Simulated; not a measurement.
Where the default PAW files enter, the runs use the earlier of the program's two default sets.

```yaml
crystal:
  lattice:
    - [5.15399, 0.00000, 0.00000]
    - [0.00000, 5.22811, 0.00000]
    - [0.87387, 0.00000, 5.25757]
  atoms:
    - { symbol: Zr, position: [0.27631, 0.04215, 0.79040] }
    - { symbol: Zr, position: [0.72369, 0.95785, 0.20960] }
    - { symbol: Zr, position: [0.72369, 0.54215, 0.70960] }
    - { symbol: Zr, position: [0.27631, 0.45785, 0.29040] }
    - { symbol: O, position: [0.93079, 0.83371, 0.84383] }
    - { symbol: O, position: [0.06921, 0.16629, 0.15617] }
    - { symbol: O, position: [0.06921, 0.33371, 0.65617] }
    - { symbol: O, position: [0.93079, 0.66629, 0.34383] }
    - { symbol: O, position: [0.44930, 0.74258, 0.02140] }
    - { symbol: O, position: [0.55070, 0.25742, 0.97860] }
    - { symbol: O, position: [0.55070, 0.24258, 0.47860] }
    - { symbol: O, position: [0.44930, 0.75742, 0.52140] }
```

Space group of this cell: P2_1/c. The cell is taken as given.

Computed with r2SCAN (plane waves, PAW).

The current runs along the normal of the first two printed vectors; no spin-orbit coupling. Scaled by the factor s: all lengths (ions clamped). Meshes 6×6×6 and 6×6 across the current in all rows.

```
s     mean pressure (GPa)  band gap (eV)
----  -------------------  -------------
0.98                 16.3           4.39
1.00                 -0.2           4.14
1.02                -12.8              ?
```

Take the slope of the band gap against ln s from the two given rows, extrapolate to s = 1.02, and say what the run there gives.

Slope = (4.39 − 4.14) / ln 0.98 = -12.4 eV. The line gives 4.14 + (-12.4) × ln 1.02 = 3.89 eV. The run gives 3.91 eV, which is on the line within the rounding of the printed gaps.
